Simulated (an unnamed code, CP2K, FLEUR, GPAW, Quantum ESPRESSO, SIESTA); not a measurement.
# Sr2SeS (R-3m, 4 atoms in the cell) computed with different codes at matched settings

Self-consistent single point, at a second geometry (lattice scaled by 0.98). First geometry:

```
Sr2SeS
1.0
    2.17815     1.25756     7.12217
   -2.17815     1.25756     7.12217
    0.00000    -2.51512     7.12217
Sr Se S
2 1 1
Direct
  0.24718   0.24718   0.24718
  0.75282   0.75282   0.75282
  0.00000   0.00000   0.00000
  0.50000   0.50000   0.50000
```

Shared settings, as the unnamed code writes them: kpoints.mp_grid.grid = 6 6 6; scf.occupations.method = fixed. Potentials and cutoffs stand in the table.

| code | model | ΔF from the first geometry (meV/atom) | pressure (GPa) | largest force (eV/Å) | gap on the mesh (eV) | cutoff |
|---|---|---|---|---|---|---|
| Quantum ESPRESSO | LDA (PZ), GBRV 1.5 ultrasoft (LDA) pseudopotentials | -22.8 | -0.74 | 0.005 | 1.979 | 40 Ry |
| CP2K | LDA (Pade form), GPW, DZVP-MOLOPT-SR-GTH basis, GTH-PADE potentials (GTH_POTENTIALS) | -18.8 | -0.26 | 0.020 | 2.378 | grid 500 Ry |
| unnamed code | LDA (PW92), PAW files made with PBE | -23.0 | -0.72 | 0.000 | 1.982 | 420 eV |
| GPAW | LDA (Perdew-Wang 92), GPAW PAW datasets LDA (gpaw-data 1.0.1) | -19.9 | -0.48 | 0.001 | 2.008 | 550 eV |
| FLEUR | LDA (Perdew-Zunger), all-electron FLAPW (FLEUR), scalar-relativistic valence | -21.0 | – | – | 2.043 | Kmax 3.8 1/bohr |
| SIESTA | LDA PW92, numerical atomic orbitals DZP, PseudoDojo LDA standard norm-conserving potentials (rewritten from UPF to PSML) | 8.4 | 2.74 | 0.124 | 2.892 | grid 400 Ry |

A dash marks a value that a program does not give, or that is left out as unsure.

Gaps are read on the mesh.

The spread over the programs that give each value: ΔF from the first geometry within 31.4 meV/atom; pressure within 3.48 GPa; largest force within 0.124 eV/Å; gap on the mesh within 0.913 eV.

CP2K and SIESTA use small atom-centred bases, whose incompleteness enters pressures, forces and empty levels differently from a plane-wave cutoff. FLEUR treats all electrons, but the usual bases taken here (sphere radii, linearisation, local orbitals, empty states) were not tested for convergence, so the values are no reference for the others. The unnamed code's pressure is given at a fixed set of plane waves, as the other plane-wave codes print theirs. The same LDA comes in different parametrisations, which differ slightly. In the pressure, SIESTA (by 3.46) lies more than 1 GPa from the median of the plane-wave programs. In the gap, CP2K (by 0.396) and SIESTA (by 0.910) lie more than 0.12 eV from the median of the plane-wave programs. In the force vectors, SIESTA (by 0.125) lies more than 0.08 eV/Å from the median of the plane-wave programs.

The starting cell comes from a database of computed structures (which also holds hypothetical and non-ambient phases and stackings), without a prior relaxation at this level. For this run, on top of that: lattice scaled by 0.98.

Keys are those of the unnamed code.
